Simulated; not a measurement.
**Ni with two functionals, Pb on a Ni site**

Start from a 12-atom supercell of Ni in the fcc (Cu type) structure (space group Fm-3m, No. 225; a = 3.518 Å; ferromagnetic) at its relaxed geometry.

(Cell as relaxed with PBE.)

Levels (PAW): PBE (420 eV, no SOC); r2SCAN (500 eV, spin-orbit coupling left out).

Each level relaxes its own structure.

It is then changed as follows: a neutral Pb on a Ni site (arrangement C), atoms relaxed at fixed cell, starting from a slightly rattled geometry.

| quantity | PBE | r2SCAN |
|---|---|---|
| pressure | 19.5 GPa | ? |
| largest displacement of a host atom from its site in the perfect cell | 0.09 Å | ? |

### Question
What does r2SCAN give?

### Answer

- pressure, r2SCAN: 21.9 GPa
- largest displacement of a host atom from its site in the perfect cell, r2SCAN: 0.09 Å

PBE's pressure lies 2.35 GPa below r2SCAN's; the two agree on the largest displacement of a host atom from its site in the perfect cell. Neither level is exact; r2SCAN is the comparison here, not a measurement.

Other magnetic orders, which the real material may have, were not ruled out. The cell is small, so the values are those of an ordered compound at a high defect concentration; dilute-limit values will differ.
